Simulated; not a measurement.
Consider BN in the zinc blende structure (space group F-43m, No. 216; a = 3.606 Å).

Calculations: PBEsol (PAW, no spin-orbit coupling).

Base values:

```
Property                     Result
-------------------  --------------
Hole mass            0.51, 0.52, 0.52 mₑ (at Γ; degenerate bands, along [100])
Smallest direct gap         8.81 eV
```

It is then changed as follows: the cell is scaled by 1.0150 in all directions; the atoms relax in the strained cell.

### Question
What does the calculation give for the hole mass after the change?

### Answer
The hole mass (degenerate bands, along [100]) goes from 0.51, 0.52, 0.52 mₑ (at Γ) to 0.49, 0.53, 0.53 mₑ (at Γ).

### Question
Predict the new smallest direct gap.

### Answer
The smallest direct gap falls by 0.21 eV, from 8.81 eV to 8.60 eV.

Masses are band curvatures over ±0.01 Å⁻¹ around the edge. Stability against distortions was not tested.
